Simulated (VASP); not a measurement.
**Hf: stress against strain**

Hf (hcp, P6_3/mmc, 22.241 Å³/atom and stress up to 0.25 GPa in the relaxed cell, c along z) under an equal strain ε along x and y, with z held. r2SCAN in VASP (plane waves, PAW), 480 eV, 18×18×10 Γ-centred mesh, Methfessel-Paxton smearing 0.10 eV; ions are relaxed, or left where forces stay under 0.02 eV/Å, within the symmetry of each cell. Stress is positive for a compressed cell.

Here s stands for strain and y for stress xx.

| strain (%) | stress xx (GPa) |
|---|---|
| -3.00 | ? |
| -2.50 | 7.46 |
| 0.00 | 0.09 |
| 0.50 | -1.24 |
| 2.50 | -6.06 |

Task: Using a straight line, estimate the missing y at s = -3.00 from the other rows, showing the fit.

Result: Means: s 0.12500, y 0.062. About the means, the sum of products is -34.451 and the sum of squares of s is 12.688; the slope is their ratio. Least squares gives y = 0.402 - 2.7154·s. Residuals (row less fit): 0.270, -0.312, -0.284, 0.326; standard error 0.423 (degrees of freedom: 2). The slope gives the elastic constants C11 + C12 = about 270 GPa. At the withheld row, y = 0.402 - 2.7154 × (-3.0) = 8.548 GPa. The calculation gives 9.12 GPa, 0.572 GPa above the prediction (3.8 % of the range of y in the table). The row lies outside the fitted rows, so this is an extrapolation. From the scatter of the fitted rows alone, a prediction at this place has a standard error of 0.601 GPa, so the miss is 1.0 times that.

A polynomial of degree 2 through the 5 other runs of the series gives 9.09 there, so most of the miss is curvature that the fit leaves out. In a metal these values are sensitive to mesh and smearing; energies are taken to zero smearing, stresses follow the free energy. Rows are the converged runs of the series near zero and its far end, less any whose ions stayed unrelaxed beside relaxed ones; series whose fitted rows scatter by over a few per cent of the range, as at a crossing or softening among them, aren't shown in this form. Most that stay on the fit to the last digits aren't either.
